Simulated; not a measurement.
Step 2 of the relaxation of N on the O site in anatase TiO2, charge −1: positions (Å) and forces (eV/Å). The numbers are results of PBE, PAW (plane waves to 420 eV), not measurements. 2×2×2 shifted k-points, no spin polarisation. The relaxation began from host sites, with small random moves.

```
108
Lattice="11.3963 0.0000 0.0000 0.0000 11.3963 0.0000 0.0000 0.0000 9.7007" Properties=species:S:1:pos:R:3:forces:R:3 pbc="T T T"
Ti     0.0190     0.0347     0.0562   -0.2731   -0.3056    0.9115
Ti    -0.0209     1.8941     2.3940    0.2244   -0.9421    0.2208
Ti     1.8944     0.0035     7.2847   -0.2569    0.0295   -0.1818
Ti     1.8673     1.9280     4.8462   -0.0053   -0.4417   -0.1085
N     -0.0144     0.0037     2.0242    0.1217    0.2844   -0.2183
O     -0.0050    -0.0071     7.7332   -0.0006    0.0095   -0.5721
O     -0.0069     1.9382     0.4281    0.0353   -0.0476   -0.5995
O     -0.0156     1.9330     4.4169    0.0460   -0.0349    0.2529
O      1.9140    -0.0014     5.2666   -0.0814    0.1664    0.1105
O      1.9248     0.0161     9.2720   -0.1359   -0.0107    0.1096
O      1.9254     1.8986     2.8690   -0.2010    0.1468   -0.1433
O      1.8837     1.8974     6.8509    0.0172    0.0914    0.0774
Ti     0.0008     3.8235    -0.0071   -0.0838    0.0699    0.1516
Ti    -0.0038     5.7097     2.4066   -0.0029    0.2074    0.0193
Ti     1.9014     3.8051     7.2730   -0.0818   -0.1199    0.0270
Ti     1.8945     5.7080     4.8413   -0.0206    0.0653   -0.0717
O     -0.0086     3.8193     1.9702    0.0305    0.2994    0.0430
O      0.0040     3.8087     7.6870   -0.0390    0.0111   -0.0720
O     -0.0017     5.7057     0.4067    0.0129   -0.0885   -0.1554
O     -0.0001     5.6906     4.4242   -0.0036    0.0077    0.1124
O      1.9080     3.7975     5.2685    0.0007    0.1596    0.0418
O      1.9041     3.8025     9.2730    0.0881   -0.0033    0.0140
O      1.9028     5.6901     2.8480    0.1263   -0.0010    0.0207
O      1.8982     5.6934     6.8498    0.0218    0.0537   -0.0073
Ti     0.0026     7.6130    -0.0097   -0.0309    0.1095    0.4272
Ti     0.0053     9.5498     2.4109   -0.1349    0.4004   -0.1561
Ti     1.8928     7.5966     7.2724   -0.0008    0.0303   -0.0558
Ti     1.8530     9.5030     4.8621    0.1623    0.2030   -0.3426
O     -0.0039     7.5697     2.0132    0.0083   -0.2394   -0.3565
O      0.0005     7.5882     7.6802   -0.0315   -0.0019   -0.0154
O     -0.0113     9.4567     0.4027    0.1000    0.1937   -0.2238
O      0.0046     9.4943     4.4173   -0.3638   -0.0106    0.4174
O      1.9037     7.5947     5.2697   -0.0051   -0.1897    0.0706
O      1.9008     7.5945     9.2658    0.1311   -0.0223    0.0181
O      1.9122     9.4714     2.8673    0.1795   -0.0105   -0.1650
O      1.8858     9.4976     6.8462    0.0064   -0.0734    0.2136
Ti     3.7957     0.0085     0.0053    0.1552   -0.0803   -0.0187
Ti     3.7916     1.9011     2.4396   -0.0395   -0.0386    0.0603
Ti     5.6940     0.0060     7.2744   -0.0383   -0.0376    0.1519
Ti     5.6870     1.8947     4.8593   -0.1063   -0.0010   -0.1149
O      3.7836    -0.0118     1.9920    0.0784    0.2210    0.1100
O      3.8011    -0.0035     7.6954    0.0254    0.0020   -0.0639
O      3.8058     1.9018     0.4322    0.0036    0.0597   -0.0298
O      3.8056     1.9130     4.4453    0.0404   -0.0221   -0.0169
O      5.6972    -0.0041     5.2762    0.0303    0.0490   -0.0062
O      5.6980     0.0047     9.2767   -0.0868   -0.0067   -0.0779
O      5.6957     1.8989     2.8556   -0.0555    0.0068    0.0765
O      5.6993     1.9007     6.8605   -0.0184    0.0302   -0.0295
Ti     3.7959     3.8015     0.0098   -0.0307   -0.0330   -0.0853
Ti     3.7976     5.7006     2.4181   -0.0509    0.0798    0.1413
Ti     5.6961     3.8085     7.2743   -0.0020   -0.0349   -0.0097
Ti     5.6982     5.6928     4.8493   -0.0354    0.0593   -0.0727
O      3.8003     3.8038     2.0024    0.0134   -0.1010   -0.0181
O      3.7972     3.7991     7.6949    0.0867   -0.0106    0.0335
O      3.7940     5.6984     0.4228    0.0164   -0.0367   -0.0534
O      3.8019     5.6959     4.4264    0.0012    0.0076    0.0033
O      5.7030     3.8004     5.2706    0.0104   -0.0125    0.0530
O      5.6989     3.8045     9.2772   -0.1122    0.0085   -0.0217
O      5.6973     5.6922     2.8413   -0.0403    0.0058    0.0416
O      5.6968     5.6961     6.8490   -0.0059    0.0395    0.0312
Ti     3.7984     7.6067     0.0033   -0.0598    0.0406   -0.0319
Ti     3.7886     9.5039     2.4312   -0.1760   -0.1052    0.2746
Ti     5.6911     7.6077     7.2766    0.0084   -0.0080   -0.0658
Ti     5.6909     9.4919     4.8471   -0.3917   -0.0277   -0.0660
O      3.8075     7.5960     1.9966    0.0015   -0.0799   -0.0154
O      3.7960     7.5975     7.6902    0.0759    0.0016    0.0128
O      3.7992     9.4884     0.4231    0.0026    0.0636   -0.1149
O      3.8028     9.4917     4.4310    0.1552    0.0150    0.0242
O      5.6993     7.5963     5.2681    0.0122   -0.0226    0.0655
O      5.6982     7.5915     9.2699    0.0003    0.0011    0.0197
O      5.6974     9.4943     2.8473    0.0092   -0.0040    0.0799
O      5.7004     9.4939     6.8605    0.0038   -0.0212   -0.0310
Ti     7.6092    -0.0008    -0.0040    0.0224    0.1087    0.1334
Ti     7.5950     1.8984     2.4242   -0.1955   -0.0364   -0.0972
Ti     9.4959    -0.0020     7.2820    0.3322    0.1281    0.4558
Ti     9.4752     1.8832     4.8261    0.2354    0.3651    0.3107
O      7.5638     0.0077     2.0208    0.0481   -0.0885   -0.2035
O      7.5953     0.0017     7.6916   -0.0140   -0.0253    0.0452
O      7.5962     1.9060     0.4199   -0.0202   -0.0391    0.0462
O      7.5956     1.8983     4.4414   -0.1738   -0.0140    0.0062
O      9.4707    -0.0082     5.2874    0.0619    0.2187   -0.1820
O      9.4691     0.0035     9.3076    0.1724    0.0172   -0.2535
O      9.4590     1.9140     2.8585    0.2028    0.0351   -0.0969
O      9.5054     1.8929     6.8603   -0.0314    0.0878   -0.1020
Ti     7.5906     3.7994    -0.0033    0.1372   -0.0322    0.0382
Ti     7.5967     5.6943     2.4271    0.0581   -0.0104   -0.0390
Ti     9.4937     3.7943     7.2717    0.1000   -0.1362   -0.0951
Ti     9.5017     5.7000     4.8446    0.0436   -0.0429   -0.0650
O      7.5850     3.7966     2.0003   -0.0122    0.1006   -0.0250
O      7.5928     3.7987     7.6926   -0.0546   -0.0022   -0.0102
O      7.5965     5.6953     0.4188    0.0014    0.0663   -0.0189
O      7.5929     5.7024     4.4203    0.0019   -0.0002    0.0388
O      9.4848     3.8037     5.2692   -0.0402   -0.1636    0.0242
O      9.4912     3.8029     9.2634   -0.0341    0.0187    0.0384
O      9.4918     5.6907     2.8412   -0.1197   -0.0121    0.0763
O      9.4895     5.6937     6.8466    0.0095    0.0646    0.0568
Ti     7.6017     7.5991    -0.0004    0.0596   -0.0709   -0.0055
Ti     7.5917     9.4963     2.4180    0.3355    0.0678    0.0141
Ti     9.4915     7.5872     7.2709    0.0530    0.0237   -0.0963
Ti     9.4602     9.5187     4.8622    0.4268   -0.3872   -0.4936
O      7.5883     7.5919     1.9997   -0.0122    0.0116   -0.0730
O      7.5988     7.5958     7.6881   -0.1085    0.0092    0.0392
O      7.5898     9.4969     0.4204   -0.0157   -0.0805    0.0242
O      7.5952     9.4896     4.4323   -0.0462    0.0198    0.0414
O      9.4931     7.5967     5.2724   -0.0204    0.0165    0.0135
O      9.4915     7.5892     9.2612   -0.1245   -0.0106    0.0572
O      9.4784     9.5030     2.8337   -0.2808   -0.0828    0.3017
O      9.4987     9.5012     6.8512   -0.0322   -0.1283    0.0458
```

The cell's energy here lies 0.21 eV above the relaxed end, reached after 6 steps.
